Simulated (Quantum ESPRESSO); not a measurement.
Worked example: self-consistent single point of AlNi (Pm-3m, 2 atoms in the cell) in Quantum ESPRESSO

Method: PBE, PseudoDojo standard norm-conserving (PBE) pseudopotentials (plane waves; Quantum ESPRESSO 7.5).

Input as run:

```fortran
&control
    calculation = 'scf',
    prefix = 'pwscf',
    outdir = './work',
    pseudo_dir = './',
    verbosity = 'high',
    tprnfor = .true.,
    tstress = .true.,
/
&system
    ibrav = 0,
    nat = 2,
    ntyp = 2,
    ecutwfc = 100,
    occupations = 'smearing',
    smearing = 'gauss',
    degauss = 0.0099958,
/
&electrons
    conv_thr = 1.0d-10,
    mixing_beta = 0.7,
/
ATOMIC_SPECIES
Al    26.9815  Al.upf
Ni    58.6934  Ni.upf
ATOMIC_POSITIONS angstrom
Al    1.4298550000    1.4298550000    1.4298550000
Ni    0.0000000000    0.0000000000    0.0000000000
K_POINTS automatic
15 15 15  0 0 0
CELL_PARAMETERS angstrom
   2.8597100000     0.0000000000     0.0000000000
   0.0000000000     2.8597100000     0.0000000000
   0.0000000000     0.0000000000     2.8597100000
```

Output, abridged:

```
     Message from routine setup:
     using ibrav=0 with symmetry is DISCOURAGED, use correct ibrav instead
     G-vector sticks info
     --------------------
     sticks:   dense  smooth     PW     G-vecs:    dense   smooth      PW
     Sum         933     933    277                21247    21247    3431

     bravais-lattice index     =            0
     lattice parameter (alat)  =       5.4041  a.u.
     unit-cell volume          =     157.8202 (a.u.)^3
     number of atoms/cell      =            2
     number of atomic types    =            2
     number of electrons       =        21.00
     number of Kohn-Sham states=           15
     kinetic-energy cutoff     =     100.0000  Ry
     charge density cutoff     =     400.0000  Ry
     scf convergence threshold =      1.0E-10
     mixing beta               =       0.7000
     number of iterations used =            8  plain     mixing
     Exchange-correlation= PBE
                           (   1   4   3   4   0   0   0)

     crystal axes: (cart. coord. in units of alat)
               a(1) = (   1.000000   0.000000   0.000000 )
               a(2) = (   0.000000   1.000000   0.000000 )
               a(3) = (   0.000000   0.000000   1.000000 )

     reciprocal axes: (cart. coord. in units 2 pi/alat)
               b(1) = (  1.000000  0.000000  0.000000 )
               b(2) = (  0.000000  1.000000  0.000000 )
               b(3) = (  0.000000  0.000000  1.000000 )

     ./Al.upf
     Pseudo is Norm-conserving + core correction, Zval =  3.0
     Using radial grid of 1876 points,  6 beta functions with:

     ./Ni.upf
     Pseudo is Norm-conserving + core correction, Zval = 18.0
     Using radial grid of 1372 points,  6 beta functions with:

     atomic species   valence    mass     pseudopotential
     Al                3.00    26.98150     Al( 1.00)
     Ni               18.00    58.69340     Ni( 1.00)

     48 Sym. Ops., with inversion, found

   Cartesian axes

     site n.     atom                  positions (alat units)
         1        Al     tau(   1) = (   0.5000000   0.5000000   0.5000000  )
         2        Ni     tau(   2) = (   0.0000000   0.0000000   0.0000000  )

   Crystallographic axes

     site n.     atom                  positions (cryst. coord.)
         1        Al     tau(   1) = (  0.5000000  0.5000000  0.5000000  )
         2        Ni     tau(   2) = (  0.0000000  0.0000000  0.0000000  )

     number of k points=   120  Gaussian smearing, width (Ry)=  0.0100
                       cart. coord. in units 2pi/alat
        k(    1) = (   0.0000000   0.0000000   0.0000000), wk =   0.0005926
        k(    2) = (   0.0000000   0.0000000   0.0666667), wk =   0.0035556
        k(    3) = (   0.0000000   0.0000000   0.1333333), wk =   0.0035556
   [... 117 lines left out ...]

     Dense  grid:    21247 G-vectors     FFT dimensions: (  36,  36,  36)

     Initial potential from superposition of free atoms

     starting charge      20.9973, renormalised to      21.0000

     Self-consistent Calculation

     iteration #  1     ecut=   100.00 Ry     beta= 0.70
     Davidson diagonalization with overlap

---- Real-time Memory Report at c_bands before calling an iterative solver
           123 MiB given to the printing process from OS
            94 MiB allocation reported by mallinfo(arena+hblkhd)
------------------
     ethr =  1.00E-02,  avg # of iterations =  3.8

     Threshold (ethr) on eigenvalues was too large:
     Diagonalizing with lowered threshold

     Davidson diagonalization with overlap

---- Real-time Memory Report at c_bands before calling an iterative solver
           127 MiB given to the printing process from OS
            95 MiB allocation reported by mallinfo(arena+hblkhd)
------------------
     ethr =  8.52E-04,  avg # of iterations =  1.0

     total energy              =    -340.20559723 Ry
     estimated scf accuracy    <       0.17456788 Ry

     iteration #  2     ecut=   100.00 Ry     beta= 0.70
     Davidson diagonalization with overlap

---- Real-time Memory Report at c_bands before calling an iterative solver
           130 MiB given to the printing process from OS
           100 MiB allocation reported by mallinfo(arena+hblkhd)
------------------
     ethr =  8.31E-04,  avg # of iterations =  2.3

     total energy              =    -340.07034160 Ry
     estimated scf accuracy    <       1.81452839 Ry

     iteration #  3     ecut=   100.00 Ry     beta= 0.70
     Davidson diagonalization with overlap

---- Real-time Memory Report at c_bands before calling an iterative solver
           130 MiB given to the printing process from OS
           101 MiB allocation reported by mallinfo(arena+hblkhd)
------------------
     ethr =  8.31E-04,  avg # of iterations =  2.1

     total energy              =    -340.31117783 Ry
     estimated scf accuracy    <       0.00266689 Ry

   [... 5 blocks of this kind left out ...]

     iteration #  9     ecut=   100.00 Ry     beta= 0.70
     Davidson diagonalization with overlap

---- Real-time Memory Report at c_bands before calling an iterative solver
           134 MiB given to the printing process from OS
           105 MiB allocation reported by mallinfo(arena+hblkhd)
------------------
     ethr =  5.87E-10,  avg # of iterations =  2.2

     total energy              =    -340.31194819 Ry
     estimated scf accuracy    <       0.00000003 Ry

     iteration # 10     ecut=   100.00 Ry     beta= 0.70
     Davidson diagonalization with overlap

---- Real-time Memory Report at c_bands before calling an iterative solver
           136 MiB given to the printing process from OS
           105 MiB allocation reported by mallinfo(arena+hblkhd)
------------------
     ethr =  1.64E-10,  avg # of iterations =  1.9

     End of self-consistent calculation

          k = 0.0000 0.0000 0.0000 (  2601 PWs)   bands (ev):

   -88.8553 -49.2336 -49.2336 -49.2336   3.2263  11.2100  11.2100  12.9680
    12.9680  12.9680  20.1241  20.1241  20.1241  22.7404  22.7404

     occupation numbers
     1.0000   1.0000   1.0000   1.0000   1.0000   1.0000   1.0000   1.0000
     1.0000   1.0000   0.0000   0.0000   0.0000   0.0000   0.0000

          k = 0.0000 0.0000 0.0667 (  2653 PWs)   bands (ev):

   -88.8552 -49.2346 -49.2335 -49.2335   3.3095  11.2041  11.2300  12.9309
    12.9309  12.9719  19.2336  20.2344  20.2344  22.7437  23.5514

     occupation numbers
     1.0000   1.0000   1.0000   1.0000   1.0000   1.0000   1.0000   1.0000
     1.0000   1.0000   0.0000   0.0000   0.0000   0.0000   0.0000

   [... 118 blocks of this kind left out ...]

     the Fermi energy is    14.5600 ev

!    total energy              =    -340.31194820 Ry
     estimated scf accuracy    <          8.5E-11 Ry
     smearing contrib. (-TS)   =      -0.00063375 Ry
     internal energy E=F+TS    =    -340.31131444 Ry

     The total energy is F=E-TS. E is the sum of the following terms:
     one-electron contribution =    -231.32723120 Ry
     hartree contribution      =     127.09293221 Ry
     xc contribution           =     -45.21542515 Ry
     ewald contribution        =    -190.86159031 Ry

     convergence has been achieved in  10 iterations

     Forces acting on atoms (cartesian axes, Ry/au):

     atom    1 type  1   force =     0.00000000    0.00000000    0.00000000
     atom    2 type  2   force =     0.00000000    0.00000000    0.00000000

     Total force =     0.000000     Total SCF correction =     0.000000

          total   stress  (Ry/bohr**3)                   (kbar)     P=       58.60
   0.00039835   0.00000000   0.00000000           58.60        0.00        0.00
   0.00000000   0.00039835   0.00000000            0.00       58.60        0.00
   0.00000000   0.00000000   0.00039835            0.00        0.00       58.60

   JOB DONE.
```

The run converged in 10 iterations.

The starting cell comes from a database of computed structures (which also holds hypothetical and non-ambient phases and stackings), without a prior relaxation at this level. Spin polarisation is off. With a pressure of about 6 GPa the cell is away from its equilibrium volume at this level.
